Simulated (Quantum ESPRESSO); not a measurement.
**Variants of one calculation on SrRu2O6 (P-31m, 18 atoms in the cell)**

```yaml
crystal:
  lattice:
    - [5.12626, 0.00000, 0.00000]
    - [-2.56313, 4.43947, 0.00000]
    - [0.00000, 0.00000, 10.29423]
  atoms:
    - { symbol: Sr, position: [0.00000, 0.00000, 0.50000] }
    - { symbol: Sr, position: [0.00000, 0.00000, 0.00000] }
    - { symbol: Ru, position: [0.66667, 0.33333, 0.75000], spin: 2.0 }
    - { symbol: Ru, position: [0.33333, 0.66667, 0.25000], spin: 2.0 }
    - { symbol: Ru, position: [0.66667, 0.33333, 0.25000], spin: 2.0 }
    - { symbol: Ru, position: [0.33333, 0.66667, 0.75000], spin: 2.0 }
    - { symbol: O, position: [0.37949, 0.37943, 0.14956] }
    - { symbol: O, position: [0.62051, 0.62057, 0.85044] }
    - { symbol: O, position: [0.62057, 0.00006, 0.14956] }
    - { symbol: O, position: [0.37943, 0.99994, 0.85044] }
    - { symbol: O, position: [0.99994, 0.62051, 0.14956] }
    - { symbol: O, position: [0.00006, 0.37949, 0.85044] }
    - { symbol: O, position: [0.62057, 0.62051, 0.35044] }
    - { symbol: O, position: [0.37943, 0.37949, 0.64956] }
    - { symbol: O, position: [0.99994, 0.37943, 0.35044] }
    - { symbol: O, position: [0.00006, 0.62057, 0.64956] }
    - { symbol: O, position: [0.37949, 0.00006, 0.35044] }
    - { symbol: O, position: [0.62051, 0.99994, 0.64956] }
```
(The spins are starting values, not results.)

Base run A: PBEsol, GBRV 1.5 ultrasoft (PBESOL) pseudopotentials run with Quantum ESPRESSO, self-consistent single point.

Its settings: ecutwfc = 40 Ry; ecutrho = 320 Ry; occupations = smearing; smearing = marzari-vanderbilt; degauss = 0.019992 Ry; nspin = 2; potentials = {Sr: sr_pbesol_v1.uspp.F.UPF, Ru: ru_pbesol_v1.2.uspp.F.UPF, O: o_pbesol_v1.2.uspp.F.UPF}; K_POINTS = automatic 3 3 2 0 0 0; conv_thr = 1e-11 Ry; mixing_beta = 0.4.

The starting cell comes from a database of computed structures (which also holds hypothetical and non-ambient phases and stackings), without a prior relaxation at this level. Its lattice was rescaled by a random factor within 2.5 % of one. The starting moments, all parallel, vanished: the run ended non-magnetic. The real material is an antiferromagnet, an order not tried here, so these rows don't describe its ground state. In the base run, with a pressure of about 7 GPa the cell is away from its equilibrium volume at this level. Without a gap this mesh is coarse (it stands for a supercell whose shortest vector is 15 Å).

ΔF is the free energy per atom less that of run A. A dash stands where there is no value to compare (another energy zero or no entropy term, no result, no spin, no clean gap, or a mesh too coarse for one). Absolute energies have different zeros for different potentials, functionals, Hubbard and dispersion terms and are not compared across them.

```csv
run,change,ΔF (meV/atom),pressure (GPa),largest force (eV/Å),size of the net moment (μB/atom)
A,base,0.00,6.63,0.220,0.00
B,lattice scaled by 0.97; ecutwfc: 40 Ry → 24 Ry; ecutrho: 320 Ry → 192 Ry,1175.5,-45.78,1.507,0.00
C,conv_thr: 1e-11 Ry → 7.3e-05 Ry,0.01,6.51,0.229,0.00
D,vdw_corr: default → grimme-d3; dftd3_version: default → 4; dftd3_threebody: default → true [PBEsol-D3(BJ) with three-body term],–,4.92,0.222,0.00
E,degauss: 0.019992 Ry → 0.0073499 Ry,0.14,6.60,0.267,0.00
F,ecutwfc: 40 Ry → 36 Ry; ecutrho: 320 Ry → 288 Ry,6.0,5.87,0.231,0.00
G,ecutrho: 320 Ry → 80 Ry,-20.1,7.78,0.199,0.00
H,tot_magnetization: default → 2,5.7,6.83,0.220,0.11
I,mixing_beta: 0.4 → 0.3,0.00,6.63,0.220,0.00
J,mixing_beta: 0.4 → 0.2; mixing_mode: default → plain,0.00,6.63,0.220,0.00
K,mixing_ndim: default → 12,0.00,6.63,0.220,0.00
```

Run B against A: The free energy goes up by 1.18 eV/atom, the pressure goes from 6.63 to -45.78 GPa and the largest force goes from 0.220 to 1.507 eV/Å. Compression alone would raise the pressure: the negative value is an artefact of the far too low cutoff (Pulay stress).

Run F against A: The free energy goes up by 6.0 meV/atom, the pressure goes from 6.63 to 5.87 GPa and the largest force goes from 0.220 to 0.231 eV/Å.
